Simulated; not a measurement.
A structure of (Ga,In)2O3 alloy cell GaIn7O12 (corundum start) off equilibrium:

```
CELL_PARAMETERS angstrom
      0.00005    -6.36800    -4.86897
     -5.51299     3.18293    -4.86750
      5.51488     3.18396    -4.86897
ATOMIC_POSITIONS crystal
  In 0.36454 0.35616 0.85417
  In 0.35655 0.85703 0.35826
  In 0.85498 0.35557 0.36232
  In 0.85487 0.86386 0.85752
  In 0.63824 0.63786 0.14620
  Ga 0.64020 0.14865 0.63927
  In 0.14478 0.63767 0.63994
  In 0.14486 0.14618 0.14317
  In 0.14583 0.14384 0.63546
  In 0.14248 0.63614 0.14513
  In 0.63768 0.14443 0.14502
  In 0.64174 0.64297 0.64346
  In 0.85380 0.86214 0.36176
  In 0.85683 0.35382 0.85514
  In 0.36006 0.86233 0.85522
  Ga 0.36073 0.35135 0.35980
  O  0.73367 0.91814 0.60345
  O  0.75207 0.39698 0.10282
  O  0.25289 0.89728 0.10176
  O  0.25921 0.39523 0.58459
  O  0.26138 0.11037 0.39338
  O  0.25238 0.59990 0.89753
  O  0.73977 0.10545 0.89538
  O  0.75208 0.60388 0.40070
  O  0.89718 0.10302 0.24793
  O  0.89824 0.60273 0.74711
  O  0.41541 0.10477 0.74079
  O  0.39655 0.58186 0.26633
  O  0.10247 0.90010 0.74762
  O  0.10462 0.39455 0.26023
  O  0.59930 0.89612 0.24792
  O  0.60662 0.38963 0.73862
  O  0.10021 0.75563 0.39927
  O  0.10680 0.25000 0.89320
  O  0.60073 0.74437 0.89979
  O  0.58904 0.25000 0.41096
  O  0.88915 0.23762 0.60333
  O  0.89789 0.75000 0.10211
  O  0.39667 0.26238 0.11085
  O  0.39754 0.75000 0.60246
```

All values below come from PBE (plane waves to 420 eV, PAW). Scalar-relativistic, without spin–orbit coupling. Its k-point mesh 3×3×3, Fermi–Dirac width 0.01 eV.

Problem. What forces act on the atoms (eV/Å, in the order given), and what is the pressure?

Solution. 
| atom | Fx | Fy | Fz |
|---|---|---|---|
| In1 | 0.048 | 0.005 | 0.060 |
| In2 | 0.016 | 0.020 | -0.041 |
| In3 | -0.035 | -0.014 | 0.056 |
| In4 | 0.029 | -0.016 | 0.091 |
| In5 | -0.027 | -0.002 | -0.116 |
| Ga6 | 0.081 | 0.000 | -0.046 |
| In7 | -0.025 | -0.012 | -0.111 |
| In8 | 0.026 | 0.029 | -0.069 |
| In9 | -0.019 | 0.044 | -0.060 |
| In10 | -0.028 | 0.018 | -0.091 |
| In11 | 0.006 | -0.037 | -0.056 |
| In12 | 0.010 | 0.024 | 0.041 |
| In13 | 0.012 | -0.024 | 0.116 |
| In14 | 0.012 | 0.037 | 0.069 |
| In15 | 0.002 | -0.027 | 0.111 |
| Ga16 | -0.040 | 0.070 | 0.046 |
| O17 | -0.012 | -0.141 | -0.046 |
| O18 | 0.078 | 0.018 | 0.021 |
| O19 | 0.015 | 0.000 | -0.022 |
| O20 | 0.037 | 0.104 | 0.021 |
| O21 | 0.066 | 0.087 | 0.051 |
| O22 | 0.013 | -0.041 | 0.077 |
| O23 | 0.004 | -0.027 | 0.002 |
| O24 | -0.026 | -0.005 | -0.008 |
| O25 | -0.023 | 0.077 | -0.021 |
| O26 | -0.007 | 0.013 | 0.022 |
| O27 | 0.072 | 0.084 | -0.021 |
| O28 | -0.116 | -0.081 | 0.046 |
| O29 | -0.042 | -0.009 | -0.077 |
| O30 | -0.025 | -0.010 | -0.002 |
| O31 | 0.009 | -0.025 | 0.008 |
| O32 | 0.042 | 0.100 | -0.051 |
| O33 | -0.016 | -0.043 | -0.007 |
| O34 | -0.032 | -0.055 | 0.000 |
| O35 | -0.029 | -0.036 | 0.007 |
| O36 | 0.001 | 0.002 | 0.000 |
| O37 | -0.087 | -0.048 | -0.042 |
| O38 | -0.016 | -0.027 | 0.000 |
| O39 | 0.002 | -0.099 | 0.042 |
| O40 | 0.026 | 0.046 | 0.000 |

Pressure: 0.02 GPa.
